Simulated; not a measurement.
What Ni on a Pd site does to PdGe

Consider a 16-atom supercell of PdGe in a hypothetical rock salt structure (the real compound is orthorhombic, MnP type; space group here Fm-3m, No. 225; a = 5.166 Å) at its relaxed geometry.

It is then changed as follows: a neutral Ni on a Pd site, atoms relaxed at fixed cell.

Calculations: r2SCAN (plane waves to 500 eV, PAW, no spin-orbit coupling). k-mesh 6×6×6 (Γ-centred); smearing 0.05 eV (Fermi–Dirac).

```json
[
 {"quantity": "pressure", "base": "0.1 GPa", "changed": "-2.4 GPa", "shift": "-2.5 GPa"},
 {"quantity": "total moment of the cell", "base": "–", "changed": "0.0 μB", "shift": "–"},
 {"quantity": "largest internal atomic displacement", "base": "–", "changed": "0.11 Å", "shift": "–"},
 {"quantity": "mean distance from the defect site to its nearest host atoms", "base": "2.58 Å", "changed": "2.47 Å", "shift": "-0.11 Å"}
]
```

Final structure:

```
NiPd7Ge8
1.0
    0.00000     5.16607     5.16607
    5.16607     0.00000     5.16607
    5.16607     5.16607     0.00000
Ge Ni Pd
8 1 7
Direct
  0.00000   0.00000   0.00000
  0.01066   0.01066   0.48934
  0.01066   0.48934   0.01066
  0.01066   0.48934   0.48934
  0.48934   0.01066   0.01066
  0.48934   0.01066   0.48934
  0.48934   0.48934   0.01066
  0.50000   0.50000   0.50000
  0.25000   0.25000   0.25000
  0.25000   0.25000   0.75000
  0.25000   0.75000   0.25000
  0.25000   0.75000   0.75000
  0.75000   0.25000   0.25000
  0.75000   0.25000   0.75000
  0.75000   0.75000   0.25000
  0.75000   0.75000   0.75000
```

Cost of the whole job for the changed cell (relaxation, final SCF and bands): around 7 core-minutes (rough).

The magnetic state is the one reached from the starting moments; lower states were not searched for. Small neutral supercell, no image correction; dilute-limit values will differ. Each relaxation kept the symmetry of its starting cell; stability was not tested. Starting moments died away in a run here; a magnetic solution may still exist.

The program is a first-principles code.
